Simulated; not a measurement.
Response to strain in Y

Start from Y in the hcp (Mg type) structure (space group P6_3/mmc, No. 194; a = 3.5943 Å, c = 5.6099 Å; relaxed with 0.1 eV smearing).

Strains are applied to the cell and any free atomic positions relax.

Computed with PBEsol, PAW, 420 eV (spin-orbit coupling left out).

Candidates:
(a) isotropic strain −2.00 %
(b) isotropic strain −1.00 %
(c) isotropic strain +3.00 %

Notes on the quantities. energy relative to the base: free energy F.

Problem. Order them by energy relative to the base, lowest first.

Solution. (b) isotropic strain −1.00 % (+3.8 meV/atom), (a) isotropic strain −2.00 % (+15 meV/atom), (c) isotropic strain +3.00 % (+32 meV/atom)

Whether these cells are dynamically stable was not tested. All final runs are without spin polarisation.
